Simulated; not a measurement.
4H silicon carbide: the defect Si vacancy + O on the C site (V_Si+O_C)

The numbers are results of PBE, PAW (plane waves to 420 eV), not measurements. Cell: 96 sites, 3×2×1 repeats of a cell of 16 atoms; final energies on a 2×2×2 shifted mesh. Sites at the start: the Si(h) site; C(h) 1.90 Å away, along c. Charged cells carry a point-charge image correction with potential alignment at far atoms. Dielectric constants: PBE linear response of the host. Host gap at this level: 2.23 eV. These values are not converged in cell size to better than tenths of an eV. PBE underestimates the host's gap, which shifts levels and can delocalise carriers. Spin–orbit coupling is left out. Each state is the lowest found from its start.

Formation energies E_f are given with the Fermi level at the valence-band maximum. Chemical conditions: C-rich (Δμ(C) = 0.00 eV, Δμ(Si) = -0.41 eV, Δμ(O) = -3.97 eV, bounded by alpha cristobalite; only phases computed here count, gases as isolated molecules at 0 K); Si-rich (Δμ(C) = -0.41 eV, Δμ(Si) = 0.00 eV, Δμ(O) = -4.17 eV, bounded by alpha cristobalite; only phases computed here count, gases as isolated molecules at 0 K). Reference phases: C: graphite, O: O2 molecule in a box, Si: silicon.

The name describes the start; the neighbours show where the atoms ended.

Charges with a result: +1, 0, −1. Others weren't obtained, and one of them could lie lower, also by skipping a charge.

```
charge         moment (μB)  largest move off a lattice site (Å)  neighbours of the last O atom of the defect at the end (Å)  image correction with alignment (eV)  E_f, C-rich (eV)  E_f, Si-rich (eV)  above the lowest spin state (eV)
------  ------------------  -----------------------------------  ----------------------------------------------------------  ------------------------------------  ----------------  -----------------  --------------------------------
+1                     1.0                                 0.26           Si 1.86, Si 1.86, Si 1.86, C 2.88, C 2.88, C 2.88                                 -0.07              5.43               5.64                              0.00
+1                     1.0                                 0.26           Si 1.86, Si 1.86, Si 1.86, C 2.88, C 2.88, C 2.88                                 -0.07              5.43               5.64                              0.00
0†                     2.0                                 0.28           Si 1.85, Si 1.86, Si 1.86, C 2.87, C 2.87, C 2.87                                  0.08              5.97               6.18                              0.00
0†      not spin-polarised                                 0.28           Si 1.85, Si 1.85, Si 1.86, C 2.87, C 2.87, C 2.87                                  0.07              6.16               6.36                              0.18
−1                     1.0                                 0.29           Si 1.85, Si 1.85, Si 1.85, C 2.86, C 2.86, C 2.86                                  0.40              7.27               7.48                              0.00
−1                     1.0                                 0.29           Si 1.85, Si 1.85, Si 1.85, C 2.86, C 2.86, C 2.86                                  0.40              7.27               7.48                              0.00
```

† Not settled in this cell, so no level is given: charge 0: a correction for the charge's moments that the other states lack.

Starting moments that weren't kept: charge +1 began with 3 μB and ended with 1.0; charge −1 began with 3 μB and ended with 1.0.

Flagged in the runs: a host whose relaxation on this sampling wasn't shown to rest.

All states together cost very roughly 100 core-minutes.
